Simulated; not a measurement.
Cell and atoms of liquid or glassy (it is in mid-quench) Ga24O36: The frame is taken from the quench, at a set temperature of 1740 K (mean kinetic temperature of the ramp that ends there 1776 K), run with the CHGNet potential and a short-range wall. O atoms were pushed apart under 1.9 Å during the dynamics, to hinder bonds among them. The volume is set by the preparation, not predicted. It is a model cell: composition and starting density were chosen by hand, and all elements were melted together. The stretch lasted under a few ps.

```xyz
60
Lattice="9.0501 0.0000 0.0000 0.0000 9.0501 0.0000 0.0000 0.0000 9.0501" Properties=species:S:1:pos:R:3 pbc="T T T"
Ga     8.8506     5.3284     5.9427
Ga     5.7200     7.4225     2.5099
Ga     7.8797     6.1960     1.9330
Ga     8.6686     3.1434     3.4198
Ga     5.6192     3.9477     1.2322
Ga     2.4231     3.1077     2.1012
Ga     7.0956     0.8114     1.1443
Ga     1.8549     0.8930     8.9501
Ga     4.6650     3.3343     5.9624
Ga     2.5756     1.0812     4.0875
Ga     8.3475     0.1170     6.8628
Ga     4.5043     8.2618     7.8320
Ga     3.1008     5.3987     8.3606
Ga     4.3598     1.0444     0.9688
Ga     2.2836     6.5183     2.5225
Ga     5.8009     6.1176     5.0495
Ga     6.3656     5.9329     8.2449
Ga     5.9512     0.2440     5.4702
Ga     0.2065     3.9119     0.1067
Ga     2.3355     4.1615     4.6854
Ga     0.8723     6.9977     8.2761
Ga     2.1023     8.5135     6.1719
Ga     8.6362     8.6530     3.4783
Ga     7.1698     2.7500     7.3108
O      7.8425     6.1014     0.0876
O      6.2197     8.5637     7.1198
O      3.9552     4.1987     7.4490
O      0.5366     7.1646     3.1034
O      1.4583     5.5052     0.2226
O      5.9993     2.3127     1.7437
O      7.5080     1.4167     8.5642
O      7.7380     0.7695     5.1177
O      8.1009     3.8953     4.9487
O      1.2697     8.7672     4.4352
O      6.8725     5.5954     6.4047
O      1.4142     2.6677     0.6710
O      8.8488     7.3824     6.8201
O      3.3644     2.6854     5.2250
O      8.5127     1.4989     2.3117
O      6.0354     2.0834     5.9314
O      6.1960     7.6261     4.6473
O      3.7992     1.0774     8.2879
O      5.5804     8.7762     0.9662
O      2.4331     7.5434     7.5710
O      4.6629     6.5006     8.3254
O      3.6678     0.1531     5.4515
O      6.5299     3.8896     8.6730
O      7.6015     8.0235     2.1269
O      5.8815     5.5991     1.9275
O      0.8366     8.2924     0.4383
O      8.5488     4.4152     2.0444
O      4.4638     5.0089     5.0404
O      1.4631     2.6969     3.6902
O      3.8654     7.4350     2.3374
O      8.6385     4.0017     7.5598
O      3.1521     1.5078     2.3326
O      2.0629     5.0074     3.1623
O      1.1754     0.8086     7.1535
O      1.6425     5.4081     5.9381
O      3.7637     4.0622     1.3058
```

Method: PBE, scalar-relativistic without spin-orbit coupling (plane waves to 420 eV, PAW). Sampling: the zone centre alone; Fermi-Dirac width 0.1 eV; no spin polarisation.

Q: What static pressure (without the ions' kinetic part) does the frame have on this sampling and cutoff?

A: 7.13 GPa

Q: Give the forces on the atoms.

A: 
```json
[
 {"atom": "Ga1", "Fx": "-1.05", "Fy": "-0.96", "Fz": "0.97"},
 {"atom": "Ga2", "Fx": "-2.64", "Fy": "0.48", "Fz": "-0.93"},
 {"atom": "Ga3", "Fx": "2.53", "Fy": "-2.30", "Fz": "-0.72"},
 {"atom": "Ga4", "Fx": "-0.62", "Fy": "-1.25", "Fz": "-1.00"},
 {"atom": "Ga5", "Fx": "-1.23", "Fy": "-0.22", "Fz": "-0.71"},
 {"atom": "Ga6", "Fx": "0.11", "Fy": "3.67", "Fz": "-0.25"},
 {"atom": "Ga7", "Fx": "1.79", "Fy": "1.68", "Fz": "1.51"},
 {"atom": "Ga8", "Fx": "-2.50", "Fy": "-0.66", "Fz": "-0.92"},
 {"atom": "Ga9", "Fx": "3.61", "Fy": "2.94", "Fz": "3.14"},
 {"atom": "Ga10", "Fx": "0.23", "Fy": "0.29", "Fz": "1.22"},
 {"atom": "Ga11", "Fx": "0.27", "Fy": "0.53", "Fz": "0.73"},
 {"atom": "Ga12", "Fx": "0.10", "Fy": "1.11", "Fz": "0.31"},
 {"atom": "Ga13", "Fx": "0.51", "Fy": "-1.12", "Fz": "0.24"},
 {"atom": "Ga14", "Fx": "1.18", "Fy": "2.25", "Fz": "2.61"},
 {"atom": "Ga15", "Fx": "0.02", "Fy": "4.49", "Fz": "-0.73"},
 {"atom": "Ga16", "Fx": "-1.73", "Fy": "-6.19", "Fz": "2.46"},
 {"atom": "Ga17", "Fx": "0.71", "Fy": "-2.51", "Fz": "-1.93"},
 {"atom": "Ga18", "Fx": "-1.24", "Fy": "0.86", "Fz": "0.03"},
 {"atom": "Ga19", "Fx": "-0.26", "Fy": "1.37", "Fz": "2.97"},
 {"atom": "Ga20", "Fx": "0.52", "Fy": "0.79", "Fz": "2.85"},
 {"atom": "Ga21", "Fx": "-3.08", "Fy": "-0.50", "Fz": "1.28"},
 {"atom": "Ga22", "Fx": "-1.54", "Fy": "1.25", "Fz": "-2.82"},
 {"atom": "Ga23", "Fx": "1.59", "Fy": "3.56", "Fz": "1.55"},
 {"atom": "Ga24", "Fx": "0.19", "Fy": "1.33", "Fz": "0.64"},
 {"atom": "O25", "Fx": "2.37", "Fy": "1.58", "Fz": "0.61"},
 {"atom": "O26", "Fx": "-1.00", "Fy": "-0.63", "Fz": "0.86"},
 {"atom": "O27", "Fx": "0.34", "Fy": "-1.55", "Fz": "-0.06"},
 {"atom": "O28", "Fx": "0.06", "Fy": "-3.73", "Fz": "-1.78"},
 {"atom": "O29", "Fx": "0.95", "Fy": "-0.07", "Fz": "-0.58"},
 {"atom": "O30", "Fx": "-1.36", "Fy": "-3.20", "Fz": "0.50"},
 {"atom": "O31", "Fx": "1.81", "Fy": "-0.89", "Fz": "-2.91"},
 {"atom": "O32", "Fx": "1.71", "Fy": "-2.19", "Fz": "-0.58"},
 {"atom": "O33", "Fx": "0.09", "Fy": "0.37", "Fz": "-0.41"},
 {"atom": "O34", "Fx": "1.87", "Fy": "2.17", "Fz": "1.52"},
 {"atom": "O35", "Fx": "0.49", "Fy": "0.11", "Fz": "0.73"},
 {"atom": "O36", "Fx": "-0.36", "Fy": "-1.72", "Fz": "-1.70"},
 {"atom": "O37", "Fx": "0.46", "Fy": "-0.57", "Fz": "-0.77"},
 {"atom": "O38", "Fx": "-5.42", "Fy": "-2.68", "Fz": "-3.71"},
 {"atom": "O39", "Fx": "-0.34", "Fy": "-1.40", "Fz": "1.48"},
 {"atom": "O40", "Fx": "-0.86", "Fy": "2.26", "Fz": "1.33"},
 {"atom": "O41", "Fx": "0.91", "Fy": "5.27", "Fz": "-4.77"},
 {"atom": "O42", "Fx": "-1.06", "Fy": "-1.52", "Fz": "0.57"},
 {"atom": "O43", "Fx": "-0.17", "Fy": "-1.11", "Fz": "-0.13"},
 {"atom": "O44", "Fx": "4.26", "Fy": "-1.31", "Fz": "0.70"},
 {"atom": "O45", "Fx": "-0.43", "Fy": "1.14", "Fz": "0.54"},
 {"atom": "O46", "Fx": "1.80", "Fy": "-0.63", "Fz": "-0.42"},
 {"atom": "O47", "Fx": "-1.72", "Fy": "1.52", "Fz": "-0.20"},
 {"atom": "O48", "Fx": "-3.41", "Fy": "0.44", "Fz": "-0.11"},
 {"atom": "O49", "Fx": "2.16", "Fy": "2.37", "Fz": "1.71"},
 {"atom": "O50", "Fx": "1.04", "Fy": "3.23", "Fz": "1.45"},
 {"atom": "O51", "Fx": "0.20", "Fy": "-0.39", "Fz": "-1.27"},
 {"atom": "O52", "Fx": "-0.20", "Fy": "-0.39", "Fz": "-1.06"},
 {"atom": "O53", "Fx": "-0.86", "Fy": "-0.43", "Fz": "0.42"},
 {"atom": "O54", "Fx": "-1.20", "Fy": "0.33", "Fz": "0.42"},
 {"atom": "O55", "Fx": "0.39", "Fy": "-0.84", "Fz": "-3.04"},
 {"atom": "O56", "Fx": "1.61", "Fy": "-3.27", "Fz": "-0.18"},
 {"atom": "O57", "Fx": "-0.11", "Fy": "-3.67", "Fz": "-0.39"},
 {"atom": "O58", "Fx": "-1.20", "Fy": "0.46", "Fz": "-0.04"},
 {"atom": "O59", "Fx": "-0.51", "Fy": "-0.46", "Fz": "-0.22"},
 {"atom": "O60", "Fx": "0.19", "Fy": "0.53", "Fz": "-1.04"}
]
```
(forces in eV/Å)
